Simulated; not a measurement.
## Effect of Be on a Zn site, symmetric start on ZnS

Consider a 16-atom supercell of ZnS in the zinc blende structure (space group F-43m, No. 216; a = 5.3904 Å) at its relaxed geometry.

One thing is altered: a neutral Be on a Zn site, symmetric start, atoms relaxed at fixed cell.

All numbers come from r2SCAN (PAW, scalar-relativistic without spin-orbit coupling), earlier PAW set. Γ-centred 4×4×4 mesh, Fermi–Dirac width 0.01 eV.

* **Pressure**: -2.6 GPa (base 0.0 GPa)
* **Largest displacement of a host atom from its site in the perfect cell**: 0.13 Å
* **Mean distance from the defect site to its nearest host atoms**: 2.21 Å (base 2.33 Å)

Final structure:

```
BeZn7S8
1.0
    0.00000     5.39041     5.39041
    5.39041     0.00000     5.39041
    5.39041     5.39041     0.00000
S Be Zn
8 1 7
Cartesian
  4.04416   4.04416   4.04416
  6.73666   6.73666   4.04416
  6.73666   4.04416   6.73666
  9.50562   6.66561   6.66561
  4.04416   6.73666   6.73666
  6.66561   9.50562   6.66561
  6.66561   6.66561   9.50562
  9.50562   9.50562   9.50562
  0.00000   0.00000   0.00000
  2.69520   2.69520  -0.00563
  2.69520  -0.00563   2.69520
  5.39604   2.69520   2.69520
 -0.00563   2.69520   2.69520
  2.69520   5.39604   2.69520
  2.69520   2.69520   5.39604
  5.39041   5.39041   5.39041
```

The magnetic state is the one reached from the starting moments; the real material's order can differ, and small cells can't hold many antiferromagnetic ones. The cell is small, so the values are those of an ordered compound at a high defect concentration; dilute-limit values will differ. The defect started on the symmetric site and kept its symmetry, so it may sit on a saddle. Starting moments died away, wholly or in part, for Be on a Zn site; another magnetic solution may exist. The defect cell is spin-polarised and ends with 0.0 μB.
